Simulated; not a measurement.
Cubic perovskite RbCdF₃

All values below come from PBE-D4 (plane waves, PAW).

Settings: plane-wave cutoff 500 eV, scalar-relativistic PAW data made under PBE.

Cell (relaxed at this level):

```
CdRbF3
1.0
    4.46941     0.00000     0.00000
    0.00000     4.46941     0.00000
    0.00000     0.00000     4.46941
Rb Cd F
1 1 3
Cartesian
  0.00000   0.00000   0.00000
  2.23470   2.23470   2.23470
  2.23470   0.00000   2.23470
  0.00000   2.23470   2.23470
  2.23470   2.23470   0.00000
```

```json
{
 "volume_per_atom": "17.86 Å³/atom",
 "equilibrium_lattice_constant_a": "4.469 Å"
}
```

Note: the relaxation could not lower the start's symmetry, so the cell can be a saddle point above a distorted one.

Computing time: very roughly 24 core-seconds.

The program is a quantum-chemistry and plane-wave code.
